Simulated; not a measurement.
**MoTe2: response to strain**

The parent structure is MoTe2 (space group P6_3/mmc, No. 194; a = 3.434 Å, c = 13.329 Å; layered, stacked along the Cartesian z axis). Axes: x lies along a and z along c of the hexagonal cell.

Strains are applied to the cell and any free atomic positions relax.

Method: PBEsol-D3(BJ), PAW, 420 eV (spin-orbit coupling left out).

Q: Only one of these has no band gap. Which?
(A) uniaxial strain ε_zz = −1.20 %
(B) uniaxial strain ε_zz = −1.80 %
(C) uniaxial strain ε_zz = −3.00 %

A: C, uniaxial strain ε_zz = −3.00 %. Computed: uniaxial strain ε_zz = −3.00 %: zero; uniaxial strain ε_zz = −1.80 %: 0.10 eV; uniaxial strain ε_zz = −1.20 %: 0.18 eV

A case with no gap was solved on a k-mesh chosen for an insulator, which is coarse for it. With Te present, leaving out spin-orbit coupling can change the band edges. Whether these cells are dynamically stable was not tested. All final runs are without spin polarisation. A zero or small gap of MoTe2 under uniaxial strain ε_zz = −3.00 %, MoTe2 under uniaxial strain ε_zz = −1.80 % and MoTe2 under uniaxial strain ε_zz = −1.20 % can be the functional's error rather than a property of the material.
